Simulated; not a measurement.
The reference is InAs in the zinc blende structure (space group F-43m, No. 216; a = 6.186 Å).

Computed with PBE (plane waves to 420 eV, PAW, spin-orbit coupling left out).

One change was made to it. Results:

```tsv
quantity	base	after
band gap	zero	1.21 eV
volume per atom	29.59 Å³	13.90 Å³
electron mass (principal values)	–	0.22, 0.22, 1.1 mₑ
gap character	absent	indirect, Γ → Γ–X (82 % along)
```

Problem. What was done to the base?
(A) As → Ru
(B) In → Ru
(C) In → B

Solution. C, In → B. For comparison, the band gap in the other runs: In → Ru gives zero; As → Ru gives zero.

Effective masses come from finite differences of ±0.01 Å⁻¹. Swap products start from the parent's structure and symmetry; they can be hypothetical, and stability was not tested. Run without spin polarisation: RuAs and InRu (both with an odd electron count). A zero or small gap at this level can be the functional's error rather than a property of the material.

The program is a code for electronic structure.
